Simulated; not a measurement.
Functionals compared on a constructed model of the (100) surface of alpha tin, top plane replaced by bridging Te, 1x1 (bottom of the slab: dihydride, held), in the program (plane waves, PAW). The structure was relaxed with PBE; the other rows are single points on it. Cutoff 420 eV (500 eV for r2SCAN).

Set-up: 10 atoms, 12.7 Å thick at the start with caps and adatoms (thin: gaps and levels are the slab's own); mesh 6x6x1; 0.025 eV smearing; dipole correction on; 4 atoms held, the rest relaxed; symmetry of the start imposed; no spin (in PBE a spin-polarised start ends no clearly lower), no spin-orbit, no U. The slab shows no gap on its mesh. It is one candidate, not shown to be the stable structure of the face. These notes are the PBE run's.

```
functional  work function of the top face (eV)   rough cost of the single point
----------  ----------------------------------  -------------------------------
PBE                                       4.93                                –
r2SCAN                                       …  around 2.4 core-minutes (rough)
```

Task: Fill in the missing entries.

Result: 
- r2SCAN, work function of the top face (eV): 5.03

The program is a quantum-chemistry and plane-wave code.
